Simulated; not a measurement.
Start of a relaxation of (Sn)7/(InSb)7 zinc blende (110) superlattice on Sn (the substrate's cell is 0.1 % off cubic on its mesh, so the two in-plane strains differ):

```
CELL_PARAMETERS angstrom
      4.71039     0.00000     0.00000
      0.00000     6.65201     0.00000
      0.00000     0.00000    32.88846
ATOMIC_POSITIONS crystal
  Sn 0.00000 0.00000 0.00000
  Sn 0.50000 0.25000 0.00000
  Sn 0.50000 0.50000 0.07161
  Sn 0.00000 0.75000 0.07161
  Sn 0.00000 0.00000 0.14322
  Sn 0.50000 0.25000 0.14322
  Sn 0.50000 0.50000 0.21483
  Sn 0.00000 0.75000 0.21483
  Sn 0.00000 0.00000 0.28645
  Sn 0.50000 0.25000 0.28645
  Sn 0.50000 0.50000 0.35806
  Sn 0.00000 0.75000 0.35806
  Sn 0.00000 0.00000 0.42967
  Sn 0.50000 0.25000 0.42967
  In 0.50000 0.50000 0.50110
  Sb 0.00000 0.75000 0.50110
  In 0.00000 0.00000 0.57234
  Sb 0.50000 0.25000 0.57234
  In 0.50000 0.50000 0.64359
  Sb 0.00000 0.75000 0.64359
  In 0.00000 0.00000 0.71483
  Sb 0.50000 0.25000 0.71483
  In 0.50000 0.50000 0.78608
  Sb 0.00000 0.75000 0.78608
  In 0.00000 0.00000 0.85733
  Sb 0.50000 0.25000 0.85733
  In 0.50000 0.50000 0.92857
  Sb 0.00000 0.75000 0.92857
```

These are PBE (plane waves to 420 eV, PAW) values and carry that method's errors. Spin–orbit coupling is left out. Its k-point mesh 7×5×1, Fermi–Dirac width 0.01 eV.

Held fixed: cell quantities a, b, angles; free forces relaxed under 0.02 eV/Å.

### Question
What does it relax into, and how much energy is released?

### Answer
The energy falls by 0.039 eV, and the end has space group Pmm2, which the start had and the run cannot lower.

```
CELL_PARAMETERS angstrom
      4.71039     0.00000     0.00000
      0.00000     6.65201     0.00000
      0.00000     0.00000    32.88884
ATOMIC_POSITIONS crystal
  Sn 0.00000 0.99555 0.00144
  Sn 0.50000 0.24489 0.99900
  Sn 0.50000 0.48425 0.07169
  Sn 0.00000 0.73448 0.07167
  Sn 0.00000 0.98713 0.14303
  Sn 0.50000 0.23756 0.14346
  Sn 0.50000 0.48759 0.21483
  Sn 0.00000 0.73813 0.21483
  Sn 0.00000 0.98713 0.28664
  Sn 0.50000 0.23756 0.28621
  Sn 0.50000 0.48425 0.35798
  Sn 0.00000 0.73448 0.35800
  Sn 0.00000 0.99555 0.42823
  Sn 0.50000 0.24489 0.43067
  In 0.50000 0.50529 0.49981
  Sb 0.00000 0.75720 0.50152
  In 0.00000 0.01559 0.57238
  Sb 0.50000 0.26413 0.57245
  In 0.50000 0.51268 0.64384
  Sb 0.00000 0.76177 0.64338
  In 0.00000 0.01203 0.71483
  Sb 0.50000 0.26123 0.71483
  In 0.50000 0.51268 0.78583
  Sb 0.00000 0.76177 0.78629
  In 0.00000 0.01559 0.85729
  Sb 0.50000 0.26413 0.85722
  In 0.50000 0.50529 0.92986
  Sb 0.00000 0.75720 0.92815
```
